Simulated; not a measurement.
A stack in vacuum: Cu-slab (four close-packed layers, 1×1) on hBN (1×1), started at parallel, no shift (facing atoms over hollows or bridges; layers strained to one cell); only the atoms' heights relaxed, from a spacing of 3.1 Å, while symmetry held the sideways registry, so another registry may bind more strongly.

Method: PBE+D3(BJ) (plane waves to 420 eV, PAW). No spin–orbit coupling. Its k-point mesh 21×21×1, Fermi–Dirac width 0.05 eV. A dipole correction is on.

### Question
Predict its spacing, binding and band alignment.

### Answer
- gap between facing atomic planes = 3.26 Å
- step of the vacuum level across the stack (top less bottom) = +0.75 eV
- in-plane strain of Cu-slab against the same thin slab relaxed alone = +0.8 %
- interaction energy of the frozen layers = -30.2 meV/Å²
- interaction energy without the D3 term at this geometry = +5.3 meV/Å²
- work functions of the lower and upper faces = 4.13 and 4.88 eV
- electron and hole barriers of hBN, by shifting the isolated sheet's edges rigidly with the potential inside it = 2.90 and 1.78 eV
- work function of the free Cu-slab face = 4.88 eV
- electron barrier by the Schottky–Mott rule, from the layers frozen as in the stack = 3.77 eV
